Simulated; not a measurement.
Surface: Si(100) 2x1 dimer surface, one row of 4 dimers, 5 layers, bottom layer H-capped and fixed, every top atom capped by H; cell 7.7 x 15.3 Å; one H replaced by OH; about 5 Å thick over the host's atoms, 24 atoms held; the lower dihydride is canted and the layers over it are shifted sideways by a few tenths of an Å, alike in all states. Calculation: PBE-D3(BJ) (plane waves to 420 eV, PAW). Sampling: 2x1x1 k points. The slab states were run without spin polarisation. No Hubbard U. A thicker slab, a larger cell or a denser mesh can move such energies by a tenth of an eV or more. Barriers come from a climbing-image nudged elastic band between relaxed ends, or a saddle search from its top (force threshold 0.05 eV/Å), without zero-point or thermal terms. A partial Hessian shows a single imaginary mode at the top, within the atoms moved. The ends were relaxed from one prepared geometry each.

The reaction: TiCl4 exchanges a ligand with a surface O-H group and HCl forms. Bonds to break: O(63)-H(64), Ti(a0)-Cl(a1). Bonds to form or keep: O(63)-Ti(a0), H(64)-Cl(a1).

Relaxed start, atoms near the reaction:

| atom | x (Å) | y (Å) | z (Å) |
|---|---|---|---|
| Si(7) | 4.711 | 6.373 | 6.437 |
| H(31) | 4.613 | 4.346 | 9.009 |
| Si(32) | 1.655 | 8.323 | 7.616 |
| Si(34) | 4.060 | 8.347 | 7.548 |
| Si(35) | 4.066 | 12.129 | 7.590 |
| Si(38) | 4.680 | 10.243 | 6.320 |
| H(60) | 1.164 | 8.385 | 9.027 |
| H(62) | 4.617 | 12.054 | 8.989 |
| O(63) | 4.741 | 8.545 | 9.121 |
| H(64) | 4.902 | 9.472 | 9.382 |
| Ti(a0) | 5.168 | 7.328 | 10.930 |
| Cl(a1) | 5.552 | 9.403 | 11.709 |
| Cl(a2) | 5.603 | 6.286 | 12.821 |
| Cl(a3) | 6.711 | 6.351 | 9.669 |
| Cl(a4) | 3.119 | 6.533 | 10.596 |

Question: Is there a barrier, and what are it and the reaction energy?

Answer: Barrier 0.47 eV forward and 0.40 eV back, reaction energy +0.07 eV (the top comes from a saddle search started at the highest image of an unfinished band).

Question: How long are the bonds that change, at the top of the path?

Answer: 
| pair | start (Å) | top (Å) | end (Å) |
|---|---|---|---|
| O(63)-H(64) | 0.98 | 1.25 | 1.90 |
| O(63)-Ti(a0) | 2.22 | 1.91 | 1.79 |
| H(64)-Cl(a1) | 2.42 | 1.51 | 1.31 |
| Ti(a0)-Cl(a1) | 2.25 | 2.77 | 3.91 |
